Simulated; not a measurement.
YMn6Sn6 (space group P6/mmm, No. 191; ferromagnetic; a cell from a computed database, its experimental status unchecked)

```cif
data_Mn6Sn6Y
_chemical_formula_sum 'Y1 Mn6 Sn6'
_space_group_name_H-M_alt 'P6/mmm'
_space_group_IT_number 191
_space_group_name_Hall '-P 6 2'
_cell_length_a 5.37100
_cell_length_b 5.37100
_cell_length_c 8.84398
_cell_angle_alpha 90.000
_cell_angle_beta 90.000
_cell_angle_gamma 120.000
loop_
_atom_site_label
_atom_site_type_symbol
_atom_site_symmetry_multiplicity
_atom_site_Wyckoff_symbol
_atom_site_fract_x
_atom_site_fract_y
_atom_site_fract_z
_atom_site_occupancy
Y1 Y 1 a 0.00000 0.00000 0.00000 1
Mn1 Mn 6 i 0.50000 0.50000 0.24829 1
Sn1 Sn 2 d 0.33333 0.66667 0.50000 1
Sn2 Sn 2 c 0.33333 0.66667 0.00000 1
Sn3 Sn 2 e 0.00000 0.00000 0.33355 1
```

Computed with PBEsol (plane waves to 420 eV, PAW, scalar-relativistic without spin-orbit coupling). Settings: 8×8×5 k-points, 0.05 eV Fermi–Dirac smearing.

```yaml
volume_per_atom: 17.00 Å³
density: 8.50 g/cm³
band_gap: zero
magnetic_state: ferromagnetic
total_energy: -4823.722 eV/atom (σ→0; compares only within this code and set-up)
```

The magnetic state is the one reached from the starting moments; the real material's order can differ, and small cells can't hold many antiferromagnetic ones. Whether these cells are dynamically stable was not tested.

The program is a quantum-chemistry and plane-wave code.
